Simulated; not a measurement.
The structure below was relaxed with PBEsol (PAW, scalar-relativistic without spin-orbit coupling).

```yaml
crystal:
  lattice:
    - [2.82748, 0.00000, 0.00000]
    - [-1.41374, 2.44867, 0.00000]
    - [0.00000, 0.00000, 4.71447]
  atoms:
    - { symbol: Al, position: [0.33333, 0.66667, 0.75000] }
    - { symbol: Al, position: [0.66667, 0.33333, 0.25000] }
```

### Question
Find the space group and the Wyckoff positions.

### Answer
Space group P6₃/mmc (No. 194); a = b = 2.8275 Å, c = 4.7145 Å, α = β = 90.00°, γ = 120.00°

```json
[
 {"atom": "Al", "site": "2d", "symmetry": "-6m2", "x": "0.6667", "y": "0.3333", "z": "0.2500"}
]
```

### Question
Describe the coordination.

### Answer
The crystal has 2 atoms in its conventional cell. Lattice parameters: a = b = 2.827 Å, c = 4.714 Å, α = β = 90.00°, γ = 120.00°. Al is surrounded by 12 Al at 2.827–2.867 Å (anticuboctahedral). (Neighbours: up to the widest gap in distance over summed covalent radii, below 1.35, at either atom.)

This hcp cell is hypothetical: it was made by replacing Cd with Al in hcp cadmium and relaxing within that symmetry. Aluminium's stable form at ambient conditions is fcc.
